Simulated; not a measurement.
A self-consistent single point of NbZn3 (Pm-3m, 4 atoms in the cell) with the unnamed code.

Computed with LDA (PW92), PAW files made with PBE (plane waves; the unnamed code).

```
CELL_PARAMETERS angstrom
      3.90998     0.00000     0.00000
      0.00000     3.90998     0.00000
      0.00000     0.00000     3.90998
ATOMIC_POSITIONS crystal
  Nb 0.00000 0.00000 0.00000
  Zn 0.50000 0.00000 0.50000
  Zn 0.00000 0.50000 0.50000
  Zn 0.50000 0.50000 0.00000
```

Reference input (self-consistent single point, DFT, PBEsol, plane waves, PAW files made with PBE): kpoints.mp_grid.grid = 7 7 7; hamiltonian.xc = pbesol; hamiltonian.pseudopotentials = {kind: paw} (the program's default PAW files); scf.occupations.method = fermi_dirac; scf.occupations.width = 0.1 eV. This run's input differs from it in these lines:

Unnamed-code input:
```diff
@@ -14,3 +14,3 @@
 hamiltonian:
-  xc: pbesol
+  xc: lda
   pseudopotentials: { paw: { folder: ./paw }, kind: paw }
```

The program printed (abridged):

```
SCF iter   1: F=—  HF=-14183.261592 eV  |F-HF|=—  |Δ(HF+E_count)|=         —  Δρ=8.35e-2  dr2=3.43e0  ethr=3.10e-3  ⟨swp⟩=6.2  Hψ=2744  notcnv=0
all-band conjugate gradients solve this SCF's bands
preconditioner: auto → Kerker (q_TF=auto, 2.639 Å⁻¹)
SCF iter   2: F=—  HF=-14182.386230 eV  |F-HF|=—  |Δ(HF+E_count)|=   8.75e-1  Δρ=3.27e-2  dr2=5.25e-1  ethr=3.10e-3  ⟨swp⟩=2.0  Hψ=1273  notcnv=0
   [... lines left out ...]
SCF iter   6: F=—  HF=-14182.118493 eV  |F-HF|=—  |Δ(HF+E_count)|=   1.53e-3  Δρ=6.37e-4  dr2=1.57e-4  ethr=1.25e-5  ⟨swp⟩=2.0  Hψ=906  notcnv=0
SCF iter   7: F=—  HF=-14182.118547 eV  |F-HF|=—  |Δ(HF+E_count)|=   5.36e-5  Δρ=1.03e-4  dr2=4.82e-6  ethr=3.20e-7  ⟨swp⟩=2.2  Hψ=1002  notcnv=0
SCF iter   8: F=—  HF=-14182.118551 eV  |F-HF|=—  |Δ(HF+E_count)|=   4.17e-6  Δρ=1.73e-5  dr2=1.65e-7  ethr=9.83e-9  ⟨swp⟩=2.0  Hψ=951  notcnv=0
SCF iter   9: F=-14182.118551 eV  HF=-14182.118551 eV  |F-HF|=1.54e-9  |Δ(HF+E_count)|=   5.18e-9  Δρ=2.66e-6  dr2=3.57e-9  ethr=2.04e-10  ⟨swp⟩=5.5  Hψ=2450  notcnv=0
SCF 1 converged in 9 iterations: F = -14182.118551 eV  dr2 = 3.57e-9
Free energy (F): -14182.118551 eV
Internal energy: -14182.072781 eV  (E = F + TS)
E sigma→0 (E₀):  -14182.095666 eV
Entropy (-TS):   -0.045769 eV (-11.442 meV/atom)
Fermi energy:    13.142941 eV
--- Forces (eV/Å), atoms counted from 1 ---
  atom   1  Nb    -0.00000000     0.00000000     0.00000000
   [... zero for the other atoms too ...]
--- Stress (GPa, compression-positive) ---
       -7.480480      -0.000000       0.000000
        0.000000      -7.480480      -0.000000
        0.000000       0.000000      -7.480480
  P = ⅓ Tr σ = -7.4805 GPa (-74.805 kbar)
  The stress holds the Pulay correction. Without it, at fixed plane waves, as pw.x and ABINIT print it: P = -7.5180 GPa
```

The run converged in 9 iterations. Against the reference run the pressure goes from -3.22 to -7.48 GPa.

The starting cell comes from a database of computed structures (which also holds hypothetical and non-ambient phases and stackings), without a prior relaxation at this level. Spin polarisation is off. With a pressure of about -7 GPa the cell is away from its equilibrium volume at this level. The unnamed code's pressure includes its estimate of the finite-basis (Pulay) stress.
